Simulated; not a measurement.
Consider BeS in the zinc blende structure (space group F-43m, No. 216; a = 4.8380 Å).

The other end (x = 1) is BeP in the zinc blende structure (space group F-43m, No. 216; a hypothetical phase, not in the database extracts checked): 14.84 Å³/atom, gap zero; this end may not be an ambient phase.

Method: PBEsol (plane waves to 420 eV, PAW, without spin-orbit coupling).

For the base:

The shortest interatomic distance comes out as 2.095 Å.

Modification: P replaces 66.7 % of the S, ordered in a cell of 6 atoms (starting symmetry P3m1) and fully relaxed.

Starting cell:

```xyz
6
Lattice="-2.4448 0.0000 -2.4448 2.4448 -2.4448 0.0000 -4.8895 -4.8895 4.8895" Properties=species:S:1:pos:R:3 pbc="T T T"
P     -3.6672    -3.6672     3.6672
P     -1.2224    -3.6672     1.2224
S     -1.2224    -1.2224    -1.2224
Be     0.0000     0.0000     0.0000
Be    -2.4448    -4.8895     2.4448
Be    -2.4448    -2.4448     0.0000
```

Question: What happens to the mixing energy?

Answer: The mixing energy is -0.02 eV/atom (to 0.01 eV only: unlike meshes or grids) (against an end that may be hypothetical).

Question: What happens to the shortest interatomic distance?

Answer: The shortest interatomic distance drops by 0.061 Å, from 2.095 Å to 2.034 Å.

These are small ordered cells, not random alloys; other orderings at the same x differ. Stability against distortions was not tested. All final runs are without spin polarisation. An odd electron count without spin: BeP.

The program is an electronic-structure code.
